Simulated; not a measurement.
We consider L1₂ (Cu3Au-type) Cu3Au, described by r²SCAN (PAW).

Settings: plane-wave cutoff 600 eV, 12×12×12 k mesh, Fermi–Dirac smearing 0.1 eV, finite displacements, no spin polarisation, scalar-relativistic PAW data made under PBE.

Computed at the level's own relaxed cell.

Harmonic phonon frequencies (cm⁻¹; i marks an imaginary mode):

| q point | frequencies |
|---|---|
| Γ | 0 0 0 120 120 120 171 171 171 216 216 216 |
| X | 81 81 108 108 109 136 174 183 183 189 191 191 |
| M | 82 82 82 109 121 146 156 172 172 200 200 208 |

No imaginary mode appears at these points.
